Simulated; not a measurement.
**Ti on a Ga site (surface) in a 2x2 cell of the 1x1 (10-10) surface of wurtzite GaN (cut with top plane Ga + N)**

Host crystal: wurtzite GaN, with a band gap (PBE, scalar-relativistic without spin-orbit coupling).

Level of theory: PBE (plane waves to 420 eV, PAW).

Set-up: 64 atoms, 9.3 Å thick at the start (thin: gaps and levels are the slab's own); mesh 3x2x1; 0.01 eV smearing; dipole correction on; 16 atoms held, the rest relaxed; held to the start's symmetry, so lower structures may exist; spin-polarised, ending with about 0.7 μB a cell, a value that depends on the mesh; orders that need a larger cell were not tried, no spin-orbit, no U. The slab shows no gap over 0.04 eV on its mesh.

| Quantity | Value |
|---|---|
| formation energy against alpha gallium, hcp Ti | -1.38 eV |
| change of the step from the bottom to the top vacuum level, against the clean slab | -0.29 eV |
| energy released by relaxation | 0.32 eV |
| largest move of a host atom | 0.32 Å |
